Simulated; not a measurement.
A (111) superlattice of 4 double layers of ZnSe and 5 of HgS (both in the zinc blende type), in-plane lattice that of ZnSe; the cell holds Zn4Se4Hg5S5 (HgS held in this type, which need not be the stable form). The layers are 13.2 Å (ZnSe) and 18.0 Å (HgS) thick, and the averaged potential energy of an electron has a slope of +2.1 MV/cm × e in ZnSe.

The numbers are results of PBE (plane waves to 420 eV, PAW), not measurements. Spin–orbit coupling is left out. At this level the strained HgS has no gap and the superlattice is metallic, so free carriers can screen part of the field. Its k-point mesh 9×9×1, Fermi–Dirac width 0.01 eV.

### Question
What slope does periodicity ask of HgS, and what drop builds up across ZnSe?

### Answer
The potential must return over a period, so the slope in HgS is −(+2.1) × 13.2 / 18.0 = -1.5 MV/cm × e if the steps at the two interfaces cancel; the supercell shows -1.5. The drop across ZnSe is 0.28 eV.
